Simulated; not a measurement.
System: S vacancy in MgS (Fm-3m) (charge state +2). All values below come from PBE, PAW (plane waves to 420 eV).

64-site cell at the relaxed PBE lattice, the Γ point alone, smearing 0.01 eV, spin-restricted, no finite-size correction. No zero-point or tunnelling terms. The charge state is imposed; whether it is stable for some Fermi level was not computed. Forms of the defect that were not tried may lie lower.

Barriers: single points on a 2×2×2 k-point mesh shifted by half a step at the bands' geometries (they differ from the bands' own by up to 0.23 eV, and are uncertain by about as much).

Relaxed starting cell (atoms counted from 1):

```xyz
63
Lattice="10.4594 0.0000 0.0000 0.0000 10.4594 0.0000 0.0000 0.0000 10.4594" Properties=species:S:1:pos:R:3 pbc="T T T"
Mg    -0.2139     0.0019     0.0031
Mg    -0.0277     0.0023     5.2329
Mg    -0.0272     5.2315     0.0035
Mg    -0.0194     5.2320     5.2331
Mg     5.4266     0.0022     0.0013
Mg     5.2402     0.0023     5.2314
Mg     5.2407     5.2316     0.0024
Mg     5.2332     5.2319     5.2322
S      2.6069     0.0025     5.2329
S      2.6064     5.2318     0.0025
S      2.6067     5.2318     5.2332
S      7.8361     0.0025     0.0033
S      7.8362     0.0022     5.2322
S      7.8367     5.2319     0.0031
S      7.8368     5.2322     5.2324
Mg    -0.0125     2.6212     2.6221
Mg    -0.0116     2.6208     7.8438
Mg    -0.0127     7.8429     2.6225
Mg    -0.0118     7.8423     7.8443
Mg     5.2255     2.6212     2.6217
Mg     5.2262     2.6209     7.8430
Mg     5.2252     7.8430     2.6218
Mg     5.2258     7.8422     7.8432
S      2.6066     2.5540     2.5545
S      2.6073     2.5525     7.9119
S      2.6065     7.9102     2.5547
S      2.6069     7.9107     7.9119
S      7.8364     2.6031     2.6042
S      7.8366     2.6027     7.8621
S      7.8364     7.8616     2.6034
S      7.8367     7.8609     7.8617
Mg     2.6054     0.0023     2.8234
Mg     2.6071     0.0015     7.6426
Mg     2.6064     5.2317     2.6377
Mg     2.6071     5.2318     7.8289
Mg     7.8347     0.0025     2.6363
Mg     7.8369     0.0020     7.8279
Mg     7.8361     5.2324     2.6292
Mg     7.8368     5.2315     7.8358
S      0.0553     0.0025     2.5544
S      0.0555     0.0019     7.9109
S      0.0061     5.2319     2.6038
S      0.0064     5.2317     7.8622
S      5.1567     0.0024     2.5531
S      5.1586     0.0021     7.9105
S      5.2071     5.2322     2.6035
S      5.2077     5.2318     7.8612
Mg     2.6074     2.8223     0.0036
Mg     2.6069     2.6360     5.2336
Mg     2.6070     7.6414     0.0042
Mg     2.6069     7.8273     5.2333
Mg     7.8367     2.6360     0.0035
Mg     7.8367     2.6286     5.2333
Mg     7.8361     7.8277     0.0029
Mg     7.8365     7.8354     5.2328
S      0.0558     2.5528     0.0029
S      0.0062     2.6029     5.2331
S      0.0557     7.9108     0.0034
S      0.0065     7.8613     5.2329
S      5.1585     2.5542     0.0030
S      5.2076     2.6030     5.2325
S      5.1583     7.9097     0.0028
S      5.2072     7.8612     5.2327
```
Cell charge +2.

End state 1 differs by these moves (Å; atoms that move under 0.08 Å are left out):

```tsv
atom	element	Δx	Δy	Δz
1	Mg	0.20	0.00	0.00
5	Mg	-0.20	0.00	0.00
9	S	0.00	-0.07	0.06
10	S	0.00	0.06	-0.07
11	S	0.00	0.06	0.06
19	Mg	-0.20	0.00	0.00
23	Mg	0.20	0.00	0.00
24	S	0.00	0.06	0.06
25	S	0.00	0.06	-0.07
26	S	0.00	-0.07	0.06
27	S	0.00	2.48	2.48
32	Mg	0.00	0.01	-0.21
33	Mg	0.00	0.20	0.20
35	Mg	0.00	-0.21	0.02
41	S	0.00	-0.07	-0.07
43	S	0.05	0.06	-0.02
44	S	0.05	-0.02	0.06
45	S	0.00	-0.07	-0.07
47	S	-0.05	0.06	-0.02
48	Mg	0.00	-0.21	0.01
50	Mg	0.00	0.20	0.20
51	Mg	0.00	0.02	-0.21
56	S	-0.05	0.06	-0.02
58	S	0.00	-0.07	-0.07
62	S	0.00	-0.07	-0.07
```

Problem. Predict the forward and backward barriers to end state 1 from PBE, PAW.

Solution. forward 1.77 eV, backward 1.77 eV; at the saddle point atom 27 has neighbours 2 Mg at 2.27 Å. The saddle point's order was not checked, and it lies on a symmetry element of the cell, where a band can be held.
